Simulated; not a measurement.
**PtSb (model structure, started from the CoSn type, P6/mmm, No. 191, 6 atoms in the cell): c axis length by level of theory**

No measured value is used here.

```csv
level (code),value (Å)
LDA,4.378
PBE,4.450
PBEsol,4.412
PBE-D3(BJ),4.390
r²SCAN,4.242
r²SCAN+rVV10,4.250
```

The crystal itself was run without spin with LDA, PBE, PBEsol, PBE-D3(BJ), r²SCAN, r²SCAN+rVV10; a magnetic state was not tried in these runs. Density-functional levels without +SOC have no spin–orbit coupling. Cutoffs differ between the levels. The program's density-functional and Hartree–Fock values are scalar-relativistic unless marked +SOC, with PAW data made under PBE.

A model structure was made by putting elements into a prototype or built by hand; it is no filed structure, need not be a known phase, and can be a saddle point held by its symmetry.

The program is a code for electronic structure.
